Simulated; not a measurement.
Start of a relaxation of ZrS2 on CaF2-ML (ZrS2 octahedral (1T); CaF2-ML a predicted or substrate-bound sheet, here free; layers strained to one cell):

```yaml
crystal:
  lattice:
    - [3.59184, 0.00000, 0.00000]
    - [-1.79592, 3.11062, 0.00000]
    - [0.00000, 0.00000, 25.90000]
  atoms:
    - { symbol: F, position: [0.66667, 0.33333, 0.34749] }
    - { symbol: Ca, position: [0.00000, 0.00000, 0.38417] }
    - { symbol: F, position: [0.33333, 0.66667, 0.42085] }
    - { symbol: S, position: [0.00000, 0.00000, 0.54054] }
    - { symbol: Zr, position: [0.33333, 0.66667, 0.59653] }
    - { symbol: S, position: [0.66667, 0.33333, 0.65251] }
```

These are PBE+D3(BJ) (plane waves to 420 eV, PAW) values and carry that method's errors. Spin–orbit coupling is left out. Its k-point mesh 9×9×1, Fermi–Dirac width 0.01 eV. A dipole correction is on.

Held fixed: the whole cell; free forces relaxed under 0.012 eV/Å.

Problem. What does it relax into, and how much energy is released?

Solution. The energy falls by 0.038 eV, and the end has space group P3m1, which the start had and the run cannot lower; the largest move of an atom within the cell is 0.231 Å (S4).

```yaml
crystal:
  lattice:
    - [3.59184, 0.00000, 0.00000]
    - [-1.79592, 3.11062, 0.00000]
    - [0.00000, 0.00000, 25.90000]
  atoms:
    - { symbol: F, position: [0.66667, 0.33333, 0.35492] }
    - { symbol: Ca, position: [0.00000, 0.00000, 0.39207] }
    - { symbol: F, position: [0.33333, 0.66667, 0.42868] }
    - { symbol: S, position: [0.00000, 0.00000, 0.53163] }
    - { symbol: Zr, position: [0.33333, 0.66667, 0.58875] }
    - { symbol: S, position: [0.66667, 0.33333, 0.64604] }
```
